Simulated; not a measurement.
Checking a run of the unnamed code on Fe2O3 (R-3c, 10 atoms in the cell). The aim is a self-consistent single point with DFT, LDA (PW92), plane waves, PAW files made with PBE.

The input file:

Unnamed-code input:
```yaml
# Fe2O3
crystal:
  lattice:
    - [2.57141000, 1.48460400, 4.63734700]
    - [-2.57141000, 1.48460400, 4.63734700]
    - [0.00000000, -2.96920800, 4.63734700]
  atoms:
    - { symbol: Fe, position: [0.85482000, 0.85482000, 0.85482000], spin: 4.0 }
    - { symbol: Fe, position: [0.14518000, 0.14518000, 0.14518000], spin: 4.0 }
    - { symbol: Fe, position: [0.64518000, 0.64518000, 0.64518000], spin: 4.0 }
    - { symbol: Fe, position: [0.35482000, 0.35482000, 0.35482000], spin: 4.0 }
    - { symbol: O, position: [0.44460000, 0.75000000, 0.05540000] }
    - { symbol: O, position: [0.55540000, 0.25000000, 0.94460000] }
    - { symbol: O, position: [0.05540000, 0.44460000, 0.75000000] }
    - { symbol: O, position: [0.94460000, 0.55540000, 0.25000000] }
    - { symbol: O, position: [0.75000000, 0.05540000, 0.44460000] }
    - { symbol: O, position: [0.25000000, 0.94460000, 0.55540000] }
basis:
  ecutwfc: 105.0
kpoints:
  mp_grid: { grid: [4, 4, 4] }
hamiltonian:
  xc: lda
  pseudopotentials: { paw: { folder: ./paw }, kind: paw }
magnetization:
  spin_polarized: true
scf:
  occupations: { method: fermi_dirac, width: 0.1 }
output:
  forces: true
  eigenvalues: true
  stress: true
```

The program printed (abridged):

```
WARN basis.ecutwfc = 105 eV is below the records' recommended cutoff, and the density's cutoff is lower with it unless basis.ecutrho_ratio is high enough to …
   [... lines left out ...]
Pseudopotential: O, paw, valence charge 6
Crystal: 10 atoms, lattice volume = 106.219 Å³
Basis set: ecut = 105 eV, 277 PW (Γ)
Bands: 70, of which v1, the nominal top of the filled ones, is band 50 counted from 1 (49 counted from 0)
Symmetry: 12 space group operations
Space group: R-3c (ITA 167), of the structure as read, at distance tolerance 4.7e-5 Å
Magnetic group: BNS 167.103 (UNI 1333), of the structure as read, at distance tolerance 4.7e-5 Å
k-points: 13 of 64
PAW frozen core: Fe, regenerated for the run's functional, and the local potential with it
PAW frozen core: O, regenerated for the run's functional, and the local potential with it
Initial density: superposition of atomic densities (chi_scale 0.1, normalization cell, long waves kept (reshape's long-wave potential 0.01 eV rms))
Starting moments: Σ|m| = 16 μB on 4 of 10 sites
Initial wavefunctions: pseudopotential atomic-orbital guess
Eigensolver: davidson
Functional: x = slater, c = lda
SCF iter   1: F=—  HF=-20350.895381 eV  |F-HF|=—  |Δ(HF+E_count)|=         —  Δρ=8.08e-1 (↑8.08e-1 ↓3.67e-1)  dr2=7.52e2  dr2_m=7.87e1  M=0.186 μB ∫|m|=0.418 μB  β_m=0.30  ethr=3.10e-3  ⟨swp⟩=1.0  Hψ=6780  notcnv=0
Mixer restart at iter 1: flushing history
all-band conjugate gradients solve this SCF's bands
preconditioner: auto → Kerker (q_TF=auto, 2.701 Å⁻¹)
   [... lines left out ...]
SCF iter  11: F=—  HF=-19778.584538 eV  |F-HF|=—  |Δ(HF+E_count)|=   4.76e-8  Δρ=2.76e-6 (↑2.76e-6 ↓2.69e-6)  dr2=4.62e-8  dr2_m=3.08e-11  M=0.000 μB ∫|m|=0.000 μB  β_m=1.00  ethr=4.44e-10  ⟨swp⟩=2.0  Hψ=2232  notcnv=0  defer=192
SCF iter  12: F=-19778.584538 eV  HF=-19778.584538 eV  |F-HF|=1.22e-8  |Δ(HF+E_count)|=   1.57e-8  Δρ=1.80e-6 (↑1.65e-6 ↓1.80e-6)  dr2=1.58e-8  dr2_m=1.16e-11  M=-0.000 μB ∫|m|=0.000 μB  ethr=4.62e-11  ⟨swp⟩=8.0  Hψ=6450  notcnv=0
SCF 1 converged in 12 iterations: F = -19778.584538 eV  dr2 = 1.58e-8
WARN: the starting moments were not kept: the SCF closed with an absolute magnetisation of 1.2e-5 μB, where they sum to 16 μB in size (4 sites) …
   [... lines left out ...]
Absolute magnetization: 0.0000 μB (∫|ρ↑−ρ↓|, with the PAW one-centre terms)
Free energy (F): -19778.584538 eV
Fermi energy:    11.184659 eV
   [... lines left out ...]
  atom  10  O     -2.48377515     4.30202476    -0.00000000
--- Stress (GPa, compression-positive) ---
     -399.792623       0.000000       0.000000
        0.000000    -399.792623       0.000000
       -0.000000       0.000000    -388.069377
  P = ⅓ Tr σ = -395.8849 GPa (-3958.849 kbar)
  The stress holds the Pulay correction. Without it, at fixed plane waves, as pw.x and ABINIT print it: P = -3647.4328 GPa
```

### Question
Is this run sound? If not, what is wrong?

### Answer
The run is not sound. The fault is a basis or grid far too coarse for these potentials. The error of an incomplete plane-wave basis or grid does not cancel at such settings. To fix it, restore the cutoff that the potentials need and check convergence. The run converged in 12 iterations without an error; against the sound input the free energy goes up by 123 eV/atom, the pressure goes from -26.65 to -395.9 GPa, the largest force goes from 0.762 to 16.99 eV/Å and the size of the net moment goes from 1.38 to 0.00 μB/atom. At a fixed set of plane waves, without the program's Pulay estimate, the pressure is -3647.43 GPa against -27.32 GPa.

An input that runs soundly differs in these lines (not the only fix; some lines may just follow from the change or write a value another way):
```diff
-  ecutwfc: 105.0
+  ecutwfc: 420.0 eV
-  occupations: { method: fermi_dirac, width: 0.1 }
+  occupations: { method: fermi_dirac, width: 0.1 eV }
```

With that input, the run converged in 17 iterations: free energy E − TS (on the zero of these files) -21006.1638 eV; Fermi level (on the code's own zero) 10.06 eV; pressure -26.65 GPa; largest force (vector length) 0.762 eV/Å; size of the cell's spin moment 13.81 μB (DFT, LDA (PW92), plane waves, PAW files made with PBE).

On the sound input: the starting cell comes from a database of computed structures (which also holds hypothetical and non-ambient phases and stackings), without a prior relaxation at this level. Its lattice was rescaled by a random factor within 2.5 % of one. The magnetic order is ferromagnetic, as reached from the typed start, with all iron moments parallel. This is not the ground state of hematite, which is antiferromagnetic, so the input is sound in its cutoff but not in its magnetic order. The program warned that, by what it read of turns of the moments, another magnetic order lies lower. With a pressure of about -27 GPa the cell is away from its equilibrium volume at this level. The unnamed code's pressure includes its estimate of the finite-basis (Pulay) stress. Without the estimate this run gives -27.32 GPa.
